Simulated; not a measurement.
Consider a 16-atom cell of (Ga,In)N started in the zinc blende structure, site fractions Ga 0.625, In 0.375, short-range order -0.07 in the first shell of the mixed sites (0 is random, a negative value favours unlike neighbours), space group R3m at the end, an ordered arrangement that its symmetry holds. Its start:

```
CELL_PARAMETERS angstrom
      0.00000     4.73950     4.73950
      4.74217    -0.00267     4.74217
      4.73950     4.73950     0.00000
ATOMIC_POSITIONS crystal
  Ga 0.99982 0.99871 0.00164
  Ga 0.99982 0.99871 0.49982
  In 0.00154 0.49861 0.99992
  Ga 0.99932 0.50203 0.49932
  Ga 0.49981 0.00056 0.99981
  Ga 0.50164 0.99871 0.49982
  In 0.49992 0.49861 0.99992
  In 0.49992 0.49861 0.50154
  N  0.13235 0.10348 0.13208
  N  0.12510 0.12470 0.62510
  N  0.10965 0.64033 0.14036
  N  0.10965 0.64033 0.60965
  N  0.63208 0.10348 0.13208
  N  0.63208 0.10348 0.63235
  N  0.61689 0.64933 0.11689
  N  0.64036 0.64033 0.60965
```

The mixing enthalpy is taken against the end members in the zinc blende type (which need not be the stable form of GaN and InN), relaxed in the same cell and mesh.

Computed with PBE (plane waves to 420 eV, PAW). Spin–orbit coupling is left out; PBE gaps are too small against experiment. Its k-point mesh 4×4×4, Fermi–Dirac width 0.01 eV.

| end member | weight | volume per atom (Å³) | PBE gap (eV) |
|---|---|---|---|
| GaN | 0.625 | 11.77 | 1.54 |
| InN | 0.375 | 16.10 | 0.00 |

Q: Predict the alloy's volume, bond lengths, mixing enthalpy and gap.

A: 
| Item | Value |
|---|---|
| volume per atom | 13.34 Å³ |
| Ga–N bonds | 2.008 Å on average, from 1.920 to 2.077 (20) |
| In–N bonds | 2.136 Å on average, from 2.105 to 2.165 (12) |
| mixing enthalpy per site of the mixed sublattice | 133 meV |
| departure of the mean lattice parameter from Vegard's line | under 0.15 %, inside the noise of the relaxations |
| PBE gap over the mesh and listed points off it | 0.40 eV |
